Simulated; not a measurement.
The reference is TlBr in the CsCl type structure (space group Pm-3m, No. 221; a = 4.053 Å). Axes: x, y, z lie along the cube axes.

Level of theory: PBE (PAW; 420 eV plane waves; no SOC).

For the base:

The pressure is -0.01 GPa.

It is then changed as follows: compressive biaxial strain of 1.50 % in the plane normal to [001], as in epitaxy on a mismatched substrate; the out-of-plane cell vector and the atoms relax.

Task: How does this affect the pressure?

Result: The pressure (mean of the normal stresses, compression positive) goes up by 0.414 GPa to 0.41 GPa.

Task: What happens to the energy relative to the base?

Result: The energy increases by 1.9 meV/atom.

Stability against distortions was not tested.
